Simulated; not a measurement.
Starting geometry of a relaxation of a model of amorphous Hf18O33N2, as a machine-learned potential (CHGNet) left it. It is a model cell: composition and starting density were chosen by hand, and all elements were melted together.

```yaml
crystal:
  lattice:
    - [8.80429, 0.00000, 0.00000]
    - [0.00000, 8.80429, 0.00000]
    - [0.00000, 0.00000, 8.80429]
  atoms:
    - { symbol: Hf, position: [0.76800, 0.14839, 0.58212] }
    - { symbol: Hf, position: [0.55000, 0.35099, 0.34876] }
    - { symbol: Hf, position: [0.50936, 0.74225, 0.58642] }
    - { symbol: Hf, position: [0.65165, 0.93575, 0.23976] }
    - { symbol: Hf, position: [0.11676, 0.93489, 0.79396] }
    - { symbol: Hf, position: [0.84283, 0.47175, 0.70510] }
    - { symbol: Hf, position: [0.52761, 0.62184, 0.94813] }
    - { symbol: Hf, position: [0.66736, 0.95074, 0.88143] }
    - { symbol: Hf, position: [0.76165, 0.29863, 0.02698] }
    - { symbol: Hf, position: [0.14564, 0.54794, 0.98664] }
    - { symbol: Hf, position: [0.02120, 0.95145, 0.17496] }
    - { symbol: Hf, position: [0.40024, 0.28002, 0.73446] }
    - { symbol: Hf, position: [0.19229, 0.11229, 0.47068] }
    - { symbol: Hf, position: [0.97649, 0.39109, 0.31101] }
    - { symbol: Hf, position: [0.19244, 0.55292, 0.61684] }
    - { symbol: Hf, position: [0.86345, 0.82589, 0.56103] }
    - { symbol: Hf, position: [0.28984, 0.70967, 0.30170] }
    - { symbol: Hf, position: [0.36167, 0.16892, 0.07910] }
    - { symbol: O, position: [0.89110, 0.87958, 0.81737] }
    - { symbol: O, position: [0.80600, 0.06339, 0.07104] }
    - { symbol: O, position: [0.75667, 0.42305, 0.25725] }
    - { symbol: O, position: [0.23262, 0.32513, 0.57120] }
    - { symbol: O, position: [0.28787, 0.06536, 0.68426] }
    - { symbol: O, position: [0.28659, 0.33941, 0.93859] }
    - { symbol: O, position: [0.50234, 0.82385, 0.36361] }
    - { symbol: O, position: [0.05243, 0.46655, 0.79219] }
    - { symbol: O, position: [0.97808, 0.40538, 0.07572] }
    - { symbol: O, position: [0.35550, 0.21178, 0.30602] }
    - { symbol: O, position: [0.04062, 0.17331, 0.29238] }
    - { symbol: O, position: [0.98200, 0.63831, 0.58768] }
    - { symbol: O, position: [0.17826, 0.72092, 0.82650] }
    - { symbol: O, position: [0.41179, 0.52803, 0.73945] }
    - { symbol: O, position: [0.08672, 0.73401, 0.12617] }
    - { symbol: O, position: [0.67717, 0.13208, 0.36140] }
    - { symbol: O, position: [0.53646, 0.15236, 0.86928] }
    - { symbol: O, position: [0.67285, 0.77327, 0.04857] }
    - { symbol: O, position: [0.49641, 0.80133, 0.81667] }
    - { symbol: O, position: [0.44834, 0.54427, 0.40545] }
    - { symbol: O, position: [0.89099, 0.34321, 0.52154] }
    - { symbol: O, position: [0.85976, 0.85983, 0.32701] }
    - { symbol: O, position: [0.35530, 0.60890, 0.09487] }
    - { symbol: O, position: [0.54484, 0.31802, 0.11153] }
    - { symbol: O, position: [0.27914, 0.75144, 0.54128] }
    - { symbol: O, position: [0.70701, 0.48941, 0.89976] }
    - { symbol: O, position: [0.48945, 0.98645, 0.08804] }
    - { symbol: O, position: [0.81605, 0.24190, 0.79699] }
    - { symbol: O, position: [0.15798, 0.03819, 0.99895] }
    - { symbol: O, position: [0.57990, 0.29761, 0.58409] }
    - { symbol: O, position: [0.70511, 0.63276, 0.60531] }
    - { symbol: O, position: [0.20326, 0.93117, 0.31425] }
    - { symbol: O, position: [0.14241, 0.53889, 0.36360] }
    - { symbol: N, position: [0.66432, 0.94038, 0.62685] }
    - { symbol: N, position: [0.99874, 0.02237, 0.58139] }
```

Computed with PBE, scalar-relativistic without spin-orbit coupling (plane waves to 420 eV, PAW). Sampling: the zone centre alone; Fermi-Dirac width 0.02 eV; no spin polarisation. The cell is held.

Cut-offs for bonds: Hf-Hf 3.34 Å, Hf-O 2.60 Å, Hf-N 2.71 Å, O-O 1.58 Å, O-N 1.64 Å, N-N 1.70 Å. Two cations that share two anions don't count as bonded, nor two that share one unless they lie closer than Hf-Hf 3.25 Å.

Problem. What does the relaxation do?

Solution. The energy falls by 11 meV/atom in 16 steps, and the largest force component goes from 0.67 to 0.023 eV/Å. The calculation finished and met its thresholds. Stress components of up to 3.3 GPa stay. Mean coordination at one set of cut-offs (metal atoms count anions alone where O, N, F or Cl are present): Hf 6.06 to 6.06, O 3.06 to 3.06, N 4.00 to 4.00.

Problem. Which 6 atoms move most, and how (Å, apart from the cell's own change and a common shift)?

Solution. 
```
atom     dx     dy     dz
----  -----  -----  -----
O19    0.30   0.22   0.73
Hf11  -0.11  -0.08  -0.40
O30   -0.01   0.16   0.33
O49    0.01  -0.11  -0.30
Hf16   0.01  -0.07  -0.30
N52    0.24  -0.11   0.12
```
